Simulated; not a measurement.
Consider C in the diamond structure (space group Fd-3m, No. 227; a = 3.554 Å).

Now apply this change: full substitution C → Au, then cell and atoms are relaxed.

Levels (PAW, earlier PAW set): PBEsol (420 eV, scalar-relativistic without spin-orbit coupling); PBEsol+SOC (420 eV, with spin-orbit coupling).

The geometry is relaxed with PBEsol.

```
Quantity           Value
---------------  -------
PBEsol pressure  0.0 GPa
```

How does going to PBEsol+SOC change the pressure?

The pressure goes from zero to -1.0 GPa.

Single points use the geometry relaxed with PBEsol. The spin-orbit shifts are approximate. No phonon test of stability was made. As relaxed here, Au is a hypothetical phase, not in the database extracts checked.
